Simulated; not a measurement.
**What Ge vacancy does to Ge**

The reference is an 8-atom supercell of Ge in the diamond structure (space group Fd-3m, No. 227; a = 5.7617 Å) at its relaxed geometry.

Now apply this change: one Ge atom is removed, atoms relaxed at fixed cell, starting from a slightly rattled geometry.

Method: plane-wave PAW DFT at the PBE level (unnamed code 420 eV), spin-orbit coupling left out. Settings: 6×6×6 k-points, 0.05 eV Fermi–Dirac smearing.

The pressure goes from zero to -0.8 GPa and the largest displacement of a host atom from its site in the perfect cell comes out as 0.69 Å. The mean distance from the defect site to its nearest host atoms increases by 0.504 bohr to 5.22 bohr.

The cell is small, so the values are those of an ordered compound at a high defect concentration; dilute-limit values will differ. The defect cell is not spin-polarised.
